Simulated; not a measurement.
Relaxed structure of a nanostructure in its periodic cell:

```xyz
156
Lattice="17.200 0.000 0.000 0.000 17.200 0.000 0.000 0.000 17.519" Properties=species:S:1:pos:R:3 pbc="T T T"
Si     5.877     5.879     0.188
C      6.913     6.914     1.295
C      7.358     4.832     3.843
C      4.831     7.359     3.843
Si     5.877     5.879     4.568
C      6.913     6.914     5.675
C      7.357     4.832     8.223
C      4.830     7.359     8.223
Si     5.877     5.879     8.948
C      6.912     6.914    10.054
C      7.357     4.832    12.602
C      4.831     7.359    12.603
Si     5.877     5.879    13.328
C      6.913     6.914    14.435
C      7.358     4.832    16.983
C      4.831     7.359    16.983
C      4.779     8.512     0.628
Si     5.743    10.042    -0.047
C      6.806    11.175     1.039
Si     5.750     7.991     2.247
C      6.916     9.110     3.233
C      4.779     8.512     5.008
Si     5.743    10.042     4.333
C      6.806    11.175     5.418
Si     5.749     7.991     6.627
C      6.915     9.110     7.612
C      4.779     8.512     9.388
Si     5.743    10.042     8.713
C      6.806    11.175     9.798
Si     5.749     7.991    11.007
C      6.915     9.110    11.992
C      4.779     8.512    13.768
Si     5.742    10.042    13.093
C      6.806    11.175    14.178
Si     5.749     7.991    15.387
C      6.915     9.110    16.372
C      8.510     4.779     0.628
Si    10.041     5.743    -0.047
C     11.174     6.806     1.039
Si     7.990     5.750     2.247
C      9.109     6.916     3.233
C      8.510     4.779     5.008
Si    10.041     5.743     4.333
C     11.174     6.806     5.419
Si     7.990     5.750     6.627
C      9.109     6.916     7.613
C      8.510     4.779     9.388
Si    10.040     5.743     8.713
C     11.173     6.806     9.798
Si     7.989     5.751    11.007
C      9.109     6.916    11.992
C      8.510     4.779    13.767
Si    10.040     5.743    13.092
C     11.174     6.806    14.178
Si     7.990     5.750    15.387
C      9.109     6.916    16.372
Si     7.981     7.982     0.005
C      9.099     9.100     1.052
Si    10.172    10.171    -0.071
Si    10.177     7.983     2.144
C     11.275     9.029     3.276
Si     7.984    10.177     2.144
C      9.029    11.275     3.276
Si     7.981     7.982     4.385
C      9.099     9.100     5.432
Si    10.172    10.172     4.309
Si    10.177     7.983     6.524
C     11.275     9.029     7.656
Si     7.983    10.177     6.523
C      9.029    11.275     7.656
Si     7.981     7.982     8.765
C      9.099     9.100     9.811
Si    10.171    10.172     8.689
Si    10.176     7.984    10.903
C     11.274     9.029    12.035
Si     7.983    10.178    10.903
C      9.029    11.275    12.036
Si     7.981     7.982    13.145
C      9.099     9.100    14.191
Si    10.171    10.172    13.069
Si    10.177     7.983    15.283
C     11.275     9.029    16.416
Si     7.983    10.177    15.283
C      9.029    11.275    16.416
Si     7.864    12.314    -0.040
Si     7.865    12.314     4.339
Si     7.864    12.315     8.719
Si     7.864    12.315    13.099
Si    12.314     7.863    -0.041
Si    12.314     7.864     4.340
Si    12.313     7.863     8.719
Si    12.314     7.864    13.099
H      4.935     4.937     0.899
H      7.019     3.808     3.631
H      3.807     7.021     3.631
H      4.935     4.937     5.278
H      7.018     3.808     8.011
H      3.807     7.021     8.011
H      4.935     4.937     9.658
H      7.019     3.808    12.391
H      3.807     7.021    12.391
H      4.935     4.937    14.037
H      7.019     3.808    16.771
H      3.807     7.021    16.771
H      3.731     8.786     0.815
H      4.786    10.905    -0.828
H      6.179    11.810     1.684
H      3.731     8.786     5.194
H      4.786    10.905     3.551
H      6.179    11.811     6.064
H      3.731     8.786     9.575
H      4.786    10.906     7.931
H      6.179    11.811    10.444
H      3.731     8.786    13.955
H      4.786    10.905    12.312
H      6.179    11.810    14.824
H      8.784     3.732     0.815
H     10.904     4.786    -0.828
H     11.809     6.178     1.685
H      8.784     3.732     5.195
H     10.904     4.785     3.552
H     11.809     6.179     6.064
H      8.784     3.732     9.575
H     10.904     4.786     7.932
H     11.809     6.179    10.445
H      8.784     3.732    13.954
H     10.904     4.786    12.311
H     11.810     6.179    14.823
H     11.061    11.060     0.754
H     11.961     9.653     2.681
H      9.653    11.961     2.680
H     11.060    11.060     5.134
H     11.961     9.653     7.060
H      9.653    11.961     7.060
H     11.060    11.060     9.514
H     11.961     9.653    11.440
H      9.653    11.962    11.440
H     11.060    11.061    13.893
H     11.962     9.652    15.820
H      9.653    11.961    15.820
H      7.003    13.183    -0.909
H      8.645    13.250     0.834
H      7.004    13.184     3.471
H      8.646    13.249     5.214
H      7.002    13.183     7.850
H      8.645    13.250     9.593
H      7.002    13.183    12.230
H      8.645    13.250    13.974
H     13.182     7.002    -0.910
H     13.250     8.644     0.834
H     13.183     7.003     3.471
H     13.249     8.645     5.214
H     13.181     7.002     7.850
H     13.250     8.644     9.593
H     13.182     7.003    12.229
H     13.250     8.645    13.973
```

Basis: localised support functions (accuracy medium) on a full density matrix. k-points: zone centre alone; occupations: fixed; spin polarisation not allowed. No spin-orbit coupling.

 The period along the axis is held at the bulk value.

Task: Is it metallic, and what gap and level positions does PBE, support functions at accuracy medium on the grid of 420 eV run with an electronic-structure code give?

Result: 
- electronic character = not metallic
- gap at the zone centre of the supercell (an upper bound where the edges lie off it) = 3.12 eV
- depth of the highest filled level under the vacuum level = 5.25 eV
- depth of the lowest empty level under the vacuum level = 2.13 eV
- weight of the highest filled level on the ending = 0.16
- weight of the lowest empty level on the ending = 0.19
